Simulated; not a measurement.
Subject: the energy of one form of Ag over another. The value is E(A) − E(B), in meV per atom.

A: Ag (diamond, Fd-3m), 2 atoms in the cell; this is a structure built by hand that this text hasn't matched to a measured one, k-point mesh 18×18×18 on the run's own vectors.
```
Ag
1.0
    0.00000     3.10996     3.10996
    3.10996     0.00000     3.10996
    3.10996     3.10996     0.00000
Ag
2
Direct
  0.00000   0.00000   0.00000
  0.25000   0.25000   0.25000
```

B: Ag (fcc, Fm-3m), 1 atom in the cell, k-point mesh 26×26×26 on the run's own vectors.
```xyz
1
Lattice="0.0000 2.0738 2.0738 2.0738 0.0000 2.0738 2.0738 2.0738 0.0000" Properties=species:S:1:pos:R:3 pbc="T T T"
Ag     0.0000     0.0000     0.0000
```

Plane-wave PAW calculations with the program, its default PAW set, cutoff 420 eV, 500 eV for r2SCAN. The structures are at rest with PBE; other levels are single points on them. Neutral cells; Fermi-Dirac smearing of at most 0.10 eV in the solids, energies taken to zero width. The lattices are those relaxed with PBE, so at other levels the solids can be strained, which adds to the spread. A dispersion term (D3(BJ), or D4 for r2SCAN) was computed beside these levels and is taken off wherever the name lacks it. No zero-point or thermal terms. No phonons were computed, so the higher form may be unstable once its symmetry is let go.

### Question
Give the value at the level PBE.

### Answer
786 meV/atom for A less B, so Ag (fcc, Fm-3m) (B) lies lower.

### Question
How does the value move with the functional?

### Answer
```json
[
 {"Functional": "r2SCAN", "value (meV/atom)": "876", "less PBE": "90"}
]
```

The levels shown span 90 meV/atom, from PBE (786) to r2SCAN (876).
